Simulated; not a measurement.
Given:

```yaml
crystal:
  lattice:
    - [0.00000, 2.81835, 2.90558]
    - [2.81835, 0.00000, 2.90558]
    - [2.81835, 2.81835, 0.00000]
  atoms:
    - { symbol: Al, position: [0.00000, 0.00000, 0.00000] }
    - { symbol: As, position: [0.75000, 0.75000, 0.75000] }
```

These are r2SCAN with spin-orbit coupling, rigid bands (plane waves, PAW) values and carry that method's errors. Condition of this run: uniaxial stress zz = -2 GPa (compression positive) (the target of the relaxation). How the cell was made: cell and atoms relaxed with r2SCAN, then loaded as said.

**Question.** Predict the hole conductivity mass (n e² τ/σ) at 300 K, by direction if it differs.

**Answer.** 0.47 (x), 0.47 (y), 0.68 (z) mₑ.

**Question.** Predict the electron conductivity mass (n e² τ/σ) at 300 K, by direction if it differs.

**Answer.** 0.40 (x), 0.40 (y), 0.26 (z) mₑ.

**Question.** And the band gap?

**Answer.** 1.63 eV at this level; semilocal functionals usually fall short of the measured gap.

Rigid bands, one relaxation time for all states, no polarons.
